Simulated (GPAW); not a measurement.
**Several settings converged on GaN (F-43m, 2 atoms in the cell)**

```yaml
crystal:
  lattice:
    - [0.00000, 2.24870, 2.24870]
    - [2.24870, 0.00000, 2.24870]
    - [2.24870, 2.24870, 0.00000]
  atoms:
    - { symbol: Ga, position: [0.00000, 0.00000, 0.00000] }
    - { symbol: N, position: [0.25000, 0.25000, 0.25000] }
```

Base method: PBE, GPAW PAW datasets PBE (gpaw-data 1.0.1) (plane waves; GPAW).

Base settings: mode = pw; ecut = 900 eV; xc = PBE; kpts = 7 7 7; mesh shift (steps) = 0 0 0; occupations.name = fermi-dirac; occupations.width = 0.02 eV; nbands = -8; convergence.forces = 0.001 eV/Å; convergence.bands = -6.

Core times come from one kind of shared machine, to one figure; runs under 30 s give none.

**Zone-centre phonons against the cutoff**

In this ladder: occupations.width = 0 eV; symmetry.symmorphic = default; symmetry.tolerance = default; convergence.density = 1e-05 e/electron; symmetry.point_group = false; displacement = 0.02 Å.

The mesh stays at the base's, so the ladder's end is converged at best in this setting alone.

Frequencies are those of the unrelaxed cell, without the LO-TO term of polar crystals. At this level the cell is under a pressure of about 14.5 GPa, and the Ga dataset keeps the 3d electrons in the frozen core (3 valence electrons), so the table shows convergence with the cutoff, not the frequency of GaN at equilibrium.

Only quantities that move along the ladder and can be compared are tabulated.

| ecut | highest zone-centre frequency (cm⁻¹) | core time / last (rough) |
|---|---|---|
| 450 eV | 626.3 | 0.3 |
| 540 eV | 622.9 | 0.5 |
| 765 eV | 618.4 | 0.6 |
| 900 eV | 619.0 | 1 |

Coarsest ecut that holds the highest zone-centre frequency within 5 cm⁻¹ of the last step, with all finer ones: 540 eV; the step before is off by 7.2 cm⁻¹.

**The force threshold of a relaxation**

On GaN (R3m, 2 atoms in the cell): one atom moved by 0.15 angstrom. Rows with the same number of steps did the same work, so the differences between their core times are timing noise.

In this ladder: convergence.density = 1e-05 e/electron; optimizer = BFGS.

The mesh stays at the base's, so the ladder's end is converged at best in this setting alone.

Only quantities that move along the ladder and can be compared are tabulated.

```csv
fmax,largest force left (eV/Å),relaxation steps,core time / last (rough)
0.2 eV/Å,0.0262,3,0.6
0.05 eV/Å,0.0262,3,0.9
0.02 eV/Å,0.0010,4,0.8
0.005 eV/Å,0.0010,4,1
0.001 eV/Å,0.0002,5,1
```

Coarsest fmax that holds the largest force left within 0.01 eV/Å of the last step, with all finer ones: 0.02 eV/Å; the step before is off by 0.026 eV/Å.

On the base run: the starting cell has typed, rounded lattice constants, without a prior relaxation at this level. Its lattice was rescaled by up to half a per cent.
